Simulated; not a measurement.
Given:

```
CELL_PARAMETERS angstrom
      3.96008     0.00000     0.00000
      0.00000     5.60040     0.00000
      1.98004     2.80020     2.18129
ATOMIC_POSITIONS crystal
  Hg 0.00000 0.98470 0.00000
  S  0.50000 0.26530 0.00000
```

No spin polarisation.

Computed with DFT with PBEsol, PAW potentials and a 420 eV plane-wave cutoff, no spin-orbit coupling, earlier PAW set. k-mesh 10×10×10 (Γ-centred); smearing 0.05 eV (Fermi–Dirac).

Predict the band gap.

Zero.

Predict the pressure (mean of the normal stresses, compression positive).

2.5 GPa.

What space group does the calculation give?

Imm2 (No. 44).

With Hg present, leaving out spin-orbit coupling can change the band edges. The cells carry an imposed strain or load. Whether these cells are dynamically stable was not tested. All final runs are without spin polarisation. The cell was made from HgS in the zinc blende structure (space group F-43m, No. 216) by this change: biaxial strain −4.69 %, plane normal [110], relaxed out of plane. The zero or small gap of HgS can change with the level of theory.
